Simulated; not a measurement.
Start of a relaxation of (GaAs)5/(CdS)1 wurtzite (11-20) superlattice on GaAs (GaAs held in this type, which need not be the stable form):

```
CELL_PARAMETERS angstrom
      7.01270     0.00000     0.00000
      0.00000     6.67414     0.00000
      0.00000     0.00000    12.27824
ATOMIC_POSITIONS crystal
  Ga 0.00000 0.00000 0.00000
  As 0.00000 0.37600 0.00000
  Ga 0.66667 0.50000 0.00000
  As 0.66667 0.87600 0.00000
  Ga 0.50000 0.00000 0.16494
  As 0.50000 0.37600 0.16494
  Ga 0.16667 0.50000 0.16494
  As 0.16667 0.87600 0.16494
  Ga 0.00000 0.00000 0.32988
  As 0.00000 0.37600 0.32988
  Ga 0.66667 0.50000 0.32988
  As 0.66667 0.87600 0.32988
  Ga 0.50000 0.00000 0.49481
  As 0.50000 0.37600 0.49481
  Ga 0.16667 0.50000 0.49481
  As 0.16667 0.87600 0.49481
  Ga 0.00000 0.00000 0.65975
  As 0.00000 0.37600 0.65975
  Ga 0.66667 0.50000 0.65975
  As 0.66667 0.87600 0.65975
  Cd 0.50000 0.00000 0.82988
  S  0.50000 0.37600 0.82988
  Cd 0.16667 0.50000 0.82988
  S  0.16667 0.87600 0.82988
```

Calculation: PBE (plane waves to 420 eV, PAW). Scalar-relativistic, without spin–orbit coupling. Its k-point mesh 5×5×3, Fermi–Dirac width 0.01 eV.

Held fixed: cell quantities a, b, angles; free forces relaxed under 0.02 eV/Å.

Q: What does it relax into, and how much energy is released?

A: The energy falls by 0.516 eV, and the end has space group Pmc2_1, which the start had and the run cannot lower.

```
CELL_PARAMETERS angstrom
      7.01270     0.00000     0.00000
      0.00000     6.67414     0.00000
      0.00000     0.00000    12.27232
ATOMIC_POSITIONS crystal
  Ga 0.99167 0.00233 0.00222
  As 0.00139 0.37122 0.00203
  Ga 0.67500 0.50233 0.00222
  As 0.66528 0.87122 0.00203
  Ga 0.50429 0.99369 0.16632
  As 0.49592 0.36779 0.16267
  Ga 0.16238 0.49369 0.16632
  As 0.17075 0.86779 0.16267
  Ga 0.00276 0.99365 0.32988
  As 0.99753 0.36787 0.32988
  Ga 0.66391 0.49365 0.32988
  As 0.66913 0.86787 0.32988
  Ga 0.50429 0.99369 0.49343
  As 0.49592 0.36779 0.49708
  Ga 0.16238 0.49369 0.49343
  As 0.17075 0.86779 0.49708
  Ga 0.99167 0.00233 0.65753
  As 0.00139 0.37122 0.65772
  Ga 0.67500 0.50233 0.65753
  As 0.66528 0.87122 0.65772
  Cd 0.49567 0.01764 0.82988
  S  0.52720 0.40679 0.82988
  Cd 0.17099 0.51764 0.82988
  S  0.13946 0.90679 0.82988
```
